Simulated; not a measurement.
The reference is La₂O₃ (space group P-3m1, No. 164).

```
CELL_PARAMETERS angstrom
      3.93519     0.00000     0.00000
     -1.96759     3.40797     0.00000
      0.00000     0.00000     6.12567
ATOMIC_POSITIONS crystal
  La 0.33333 0.66667 0.24612
  La 0.66667 0.33333 0.75388
  O  0.00000 0.00000 0.00000
  O  0.33333 0.66667 0.64612
  O  0.66667 0.33333 0.35388
```

Computed with r2SCAN, no spin-orbit coupling, earlier PAW set.

One change was made to it. Results:

```tsv
quantity	base	after
volume per atom	16.43 Å³	16.30 Å³
width of the top valence band	0.38 eV	0.39 eV
electron mass (principal values)	1.3 mₑ (at K)	1.3 mₑ (at K)
band gap	4.23 eV	4.23 eV
```

### Question
Name the change that was made.
A) pressure −2 GPa
B) pressure 22.5 GPa
C) pressure 0.9 GPa
D) pressure 9 GPa
E) pressure −1 GPa

### Answer
C, pressure 0.9 GPa. For comparison, the volume per atom in the other runs: pressure 22.5 GPa gives 14.16 Å³; pressure −1 GPa gives 16.58 Å³; pressure −2 GPa gives 16.73 Å³; pressure 9 GPa gives 15.34 Å³.

Load acts through the strain it causes; cell and atoms are relaxed under it. Effective masses come from finite differences of ±0.01 Å⁻¹. One number stands for values within 4 % of each other. Stability against distortions was not tested. Competing high-pressure phases were not computed.
